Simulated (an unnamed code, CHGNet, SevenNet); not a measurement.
**K2PdBr4 (P4/mmm, No. 123; start mp-27138): properties by level of theory**

```tsv
level (code)	lattice parameter a (Å)	lattice parameter c (Å)
CHGNet 0.3.0 (CHGNet)	7.610	?
SevenNet-0 (SevenNet)	?	?
SevenNet-l3i5 (SevenNet)	7.583	4.410
PBEsol (unnamed code)	?	?
```

Some entries are withheld; supply them.


- CHGNet 0.3.0 (CHGNet), lattice parameter c (Å): 4.309
- SevenNet-0 (SevenNet), lattice parameter a (Å): 7.557
- SevenNet-0 (SevenNet), lattice parameter c (Å): 4.415
- PBEsol (unnamed code), lattice parameter a (Å): 7.341
- PBEsol (unnamed code), lattice parameter c (Å): 4.296

Caveats: the relaxation could not lower the start's symmetry, so the cell can be a saddle point above a distorted one (CHGNet 0.3.0, SevenNet-0, SevenNet-l3i5, PBEsol). The unnamed code's density-functional and Hartree–Fock values are scalar-relativistic unless marked +SOC, with PAW data made under PBE.

Static lattice: no zero-point or thermal effects.

A start named mp-… is a Materials Project structure, which can be a computed phase never made.
